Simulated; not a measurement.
HgF (I4/mmm, No. 139; cell taken from a computed entry)

Calculation: dielectric-dependent PBEsol hybrid (PAW).

Numerical settings: plane-wave cutoff 460 eV, 10×10×10 k mesh, Fermi–Dirac smearing 0.01 eV, scalar-relativistic PAW data made under PBE.

Cell (relaxed with PBEsol):

```cif
data_F2Hg2
_chemical_formula_sum 'Hg2 F2'
_space_group_name_H-M_alt 'P 1'
_space_group_IT_number 1
_cell_length_a 6.02980
_cell_length_b 6.02980
_cell_length_c 6.02980
_cell_angle_alpha 144.465
_cell_angle_beta 144.465
_cell_angle_gamma 51.133
loop_
_space_group_symop_operation_xyz
  'x, y, z'
loop_
_atom_site_label
_atom_site_type_symbol
_atom_site_fract_x
_atom_site_fract_y
_atom_site_fract_z
_atom_site_occupancy
Hg1 Hg 0.88387 0.88387 0.00000 1
Hg2 Hg 0.11613 0.11613 0.00000 1
F1 F 0.68799 0.68799 0.00000 1
F2 F 0.31201 0.31201 0.00000 1
```

| Item | Value |
|---|---|
| band gap | 2.80 eV |
| smallest direct gap on the k points sampled | 4.09 eV |
| direct gap at Γ | 8.37 eV |

Note: cell and atoms aren't relaxed at this level (largest force component 0.16 eV/Å, pressure -1.0 GPa).

Spin–orbit coupling is not included.

The computed numbers hold no vibrational or temperature effects.

The result took very roughly 26 core-minutes.
